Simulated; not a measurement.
Consider HgS in the zinc blende structure (space group F-43m, No. 216; a = 5.992 Å). Axes: x, y, z lie along the cube axes.

Calculations: PBE, no spin-orbit coupling.

Base values:

```
Property   Result
--------  -------
Pressure  0.0 GPa
```

One thing is altered: biaxial strain −2.12 %, plane normal [111], relaxed out of plane (Cartesian); in-plane vectors clamped, the third vector and the atoms free.

**Question.** Predict the new energy relative to the base and pressure.

**Answer.** The energy rises by 6.6 meV/atom; the pressure (mean of the normal stresses, compression positive) goes from zero to 1.2 GPa.

A case with no gap was solved on a k-mesh chosen for an insulator, which is coarse for it. Whether these cells are dynamically stable was not tested. The final runs are not spin-polarised.
